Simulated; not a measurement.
A computed series for YN: response to strain

The reference is YN in the rock salt structure (space group Fm-3m, No. 225; a = 4.906 Å). Axes: x, y, z lie along the cube axes.

Strains are applied to the cell and any free atomic positions relax; under biaxial strain the out-of-plane vector relaxes too; under stress the whole cell relaxes.

All numbers come from plane-wave PAW DFT at the PBE level (unnamed code 420 eV), no SOC, earlier PAW set.

Candidates:
(a) isotropic strain −0.84 %
(b) biaxial strain +2.71 %, plane normal [001], relaxed out of plane
(c) uniaxial stress, 5 GPa compression along x
(d) biaxial strain −2.59 %, plane normal [001], relaxed out of plane
(e) tensor shear ε_xy = −0.90 %

Notes on the quantities. energy relative to the base: free energy F.

Order them by energy relative to the base, highest first.

(d) biaxial strain −2.59 %, plane normal [001], relaxed out of plane (+24 meV/atom), (b) biaxial strain +2.71 %, plane normal [001], relaxed out of plane (+21 meV/atom), (a) isotropic strain −0.84 % (+4.8 meV/atom), (c) uniaxial stress, 5 GPa compression along x (+3.6 meV/atom), (e) tensor shear ε_xy = −0.90 % (+1.9 meV/atom)

Stability under load was not tested beyond the relaxation. All final runs are without spin polarisation.
